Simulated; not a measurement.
System: interstitial Cu in Ta3N5 (Cmcm) (charge state +1). All values below come from PBE, PAW (plane waves to 420 eV).

Settings: 96 host sites, the relaxed PBE lattice, the Γ point alone, smearing 0.01 eV, spin-restricted, no image-charge correction. Static, classical nuclei. Spin-orbit coupling is left out. The charge state is imposed; whether it is stable for some Fermi level was not computed. Sites that were not tried may lie lower.

Image 5 of the converged band (a direct jump of one Cu atom), 0.10 eV above the start, with the true forces in eV/Å:

```xyz
97
Lattice="11.705 0.000 0.000 0.000 10.305 0.000 0.000 0.000 10.339" Properties=species:S:1:pos:R:3:forces:R:3 pbc="T T T"
Ta     1.957     3.126     2.585    0.0093   -0.0023    0.0139
Ta     5.853     3.120     2.574   -0.0011   -0.0047   -0.0001
Ta     9.750     3.126     2.584   -0.0060    0.0022    0.0043
Ta     0.001     2.006     7.713   -0.0022    0.0060   -0.0224
Ta     3.907     2.020     7.728   -0.0051   -0.0099   -0.0044
Ta     7.800     2.019     7.728    0.0039   -0.0084   -0.0080
Ta     0.001     1.376     4.517    0.0024    0.0084    0.0067
Ta     3.905     1.376     4.524   -0.0083    0.0040   -0.0025
Ta     7.802     1.376     4.524   -0.0030    0.0110   -0.0075
Ta     1.953     3.769     5.793    0.0037    0.0060    0.0068
Ta     5.853     3.768     5.792   -0.0003    0.0130    0.0009
Ta     9.752     3.768     5.792   -0.0081    0.0093    0.0032
Ta     1.980     3.731     9.734    0.0336   -0.0088    0.0060
Ta     5.854     3.769     9.701    0.0012   -0.0111    0.0032
Ta     9.728     3.732     9.732   -0.0224   -0.0038    0.0095
Ta     0.002     1.352     0.633   -0.0045    0.0018    0.0008
Ta     3.909     1.362     0.622    0.0103   -0.0004    0.0017
Ta     7.799     1.363     0.622    0.0003   -0.0011   -0.0007
N      1.966     4.664     3.934   -0.0229    0.0058   -0.0013
N      5.852     4.661     3.931    0.0026   -0.0111   -0.0103
N      9.753     4.663     3.932    0.0120    0.0013   -0.0024
N      0.000     0.480     6.368    0.0021   -0.0019   -0.0041
N      3.913     0.479     6.375    0.0007   -0.0113   -0.0116
N      7.795     0.479     6.375    0.0027   -0.0078   -0.0064
N      0.002     0.497     9.112    0.0014    0.0114   -0.0138
N      3.913     0.483     9.108   -0.0039    0.0100   -0.0150
N      7.794     0.484     9.107    0.0031    0.0079   -0.0117
N      2.001     4.671     1.204    0.0008   -0.0097   -0.0039
N      5.853     4.662     1.210   -0.0013    0.0087   -0.0118
N      9.699     4.671     1.203   -0.0008   -0.0063   -0.0005
N      0.001     3.186     5.910    0.0056    0.0149   -0.0053
N      3.901     3.188     5.916    0.0087   -0.0074   -0.0194
N      7.806     3.186     5.914   -0.0057   -0.0054   -0.0178
N      1.952     1.958     4.381   -0.0015   -0.0049   -0.0107
N      5.853     1.957     4.384    0.0008   -0.0043   -0.0129
N      9.754     1.957     4.379    0.0046   -0.0029   -0.0065
N      1.949     1.974     0.740    0.0067    0.0026   -0.0079
N      5.854     1.957     0.749   -0.0077   -0.0054   -0.0016
N      9.759     1.975     0.739   -0.0165    0.0019   -0.0064
N      0.002     3.234     9.511   -0.0006    0.0362   -0.0310
N      3.911     3.192     9.543    0.0096   -0.0040   -0.0060
N      7.797     3.194     9.542   -0.0033   -0.0070   -0.0053
N      1.958     2.644     7.724   -0.0065   -0.0003   -0.0118
N      5.854     2.673     7.725   -0.0044    0.0004   -0.0135
N      9.750     2.645     7.723    0.0031    0.0013   -0.0093
N      0.001     2.493     2.566   -0.0005   -0.0045   -0.0069
N      3.903     2.470     2.566    0.0031    0.0058   -0.0094
N      7.804     2.471     2.565    0.0055    0.0021   -0.0049
Ta     0.001     8.267     2.575   -0.0009    0.0088    0.0027
Ta     3.911     8.272     2.575    0.0081   -0.0042    0.0025
Ta     7.796     8.272     2.575   -0.0117   -0.0014    0.0005
Ta     1.958     7.225     7.731   -0.0116   -0.0111   -0.0224
Ta     5.853     7.175     7.743    0.0045   -0.0070   -0.0013
Ta     9.748     7.224     7.729    0.0148   -0.0096   -0.0114
Ta     1.953     6.522     4.528    0.0045   -0.0045    0.0118
Ta     5.854     6.515     4.530   -0.0025   -0.0059    0.0035
Ta     9.754     6.522     4.527   -0.0051   -0.0075    0.0080
Ta     0.002     8.923     5.767    0.0008   -0.0041   -0.0122
Ta     3.913     8.927     5.773   -0.0144    0.0028   -0.0020
Ta     7.795     8.927     5.773    0.0111   -0.0031   -0.0052
Ta     0.001     8.931     9.688    0.0021    0.0105   -0.0085
Ta     3.909     8.928     9.692    0.0064    0.0078   -0.0110
Ta     7.799     8.929     9.692   -0.0057    0.0064   -0.0154
Ta     1.959     6.546     0.647    0.0031    0.0167    0.0131
Ta     5.853     6.521     0.612   -0.0013    0.0042   -0.0076
Ta     9.747     6.546     0.647   -0.0089    0.0105    0.0087
N      0.003     9.822     3.916   -0.0016   -0.0091   -0.0101
N      3.897     9.814     3.927    0.0091    0.0099    0.0033
N      7.806     9.814     3.927   -0.0025    0.0056    0.0042
N      1.902     5.640     6.385    0.0725    0.0013   -0.0172
N      5.855     5.634     6.378   -0.0013    0.0003    0.0054
N      9.789     5.639     6.384   -0.0557    0.0037   -0.0097
N      1.862     5.633     9.074    0.0491    0.0017   -0.0167
N      5.854     5.634     9.102   -0.0031   -0.0073   -0.0076
N      9.857     5.634     9.074   -0.0636   -0.0012   -0.0112
N     -0.001     9.824     1.218    0.0067   -0.0058   -0.0030
N      3.894     9.813     1.213   -0.0008   -0.0082   -0.0089
N      7.817     9.813     1.212   -0.0030   -0.0051   -0.0057
N      1.956     8.343     5.919   -0.0042    0.0036   -0.0028
N      5.854     8.340     5.928   -0.0033   -0.0050   -0.0029
N      9.751     8.343     5.918    0.0081    0.0042   -0.0030
N      0.001     7.119     4.386    0.0001    0.0004   -0.0008
N      3.902     7.106     4.385    0.0027    0.0019   -0.0127
N      7.805     7.105     4.383   -0.0034    0.0011   -0.0103
N      0.001     7.124     0.754    0.0087    0.0045   -0.0088
N      3.901     7.103     0.750    0.0082   -0.0060    0.0014
N      7.804     7.103     0.750    0.0140    0.0003    0.0014
N      1.954     8.336     9.562   -0.0059   -0.0035    0.0021
N      5.854     8.339     9.558   -0.0037   -0.0014    0.0021
N      9.753     8.335     9.562   -0.0081   -0.0018   -0.0013
N      0.001     7.902     7.736   -0.0040    0.0015   -0.0039
N      3.906     7.820     7.743   -0.0035    0.0045   -0.0018
N      7.802     7.821     7.742    0.0014    0.0002    0.0037
N      1.950     7.613     2.562   -0.0023    0.0069   -0.0151
N      5.853     7.637     2.566   -0.0027   -0.0011   -0.0035
N      9.757     7.613     2.560   -0.0001    0.0048   -0.0082
Cu     0.006     5.197     8.493   -0.0021   -0.0375    0.4555
```
